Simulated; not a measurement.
# A computed series for K2Te: response to strain

The reference is K2Te in the anti-fluorite structure (space group Fm-3m, No. 225).

```xyz
3
Lattice="0.0000 4.0455 4.0455 4.0455 0.0000 4.0455 4.0455 4.0455 0.0000" Properties=species:S:1:pos:R:3 pbc="T T T"
K      2.0227     2.0227     2.0227
K      6.0682     6.0682     6.0682
Te     0.0000     0.0000     0.0000
```

Cartesian axes are those of the cell as printed.

Strains are applied to the cell and any free atomic positions relax.

Calculations: PBEsol (PAW; 420 eV plane waves; scalar-relativistic without spin-orbit coupling).

Notes on the quantities. energy relative to the base: free energy F.

```tsv
uniaxial strain ε_zz (%)	energy relative to the base (meV/atom)
-3	3.1
-2.5	2.2
-2	?
-1.5	0.8
-1	0.4
-0.5	0.1
0	0.0
```

### Question
Fit ΔE = Aε² + Bε³ (ε in %) to the rows shown and predict the withheld row.

### Answer
Least squares on the printed values gives A = 0.386 and B = 0.014 meV/atom (largest residual 0.0 meV/atom); this predicts 1.4 meV/atom, and the run gives 1.4 meV/atom, in agreement.

No phonon test of stability was made.
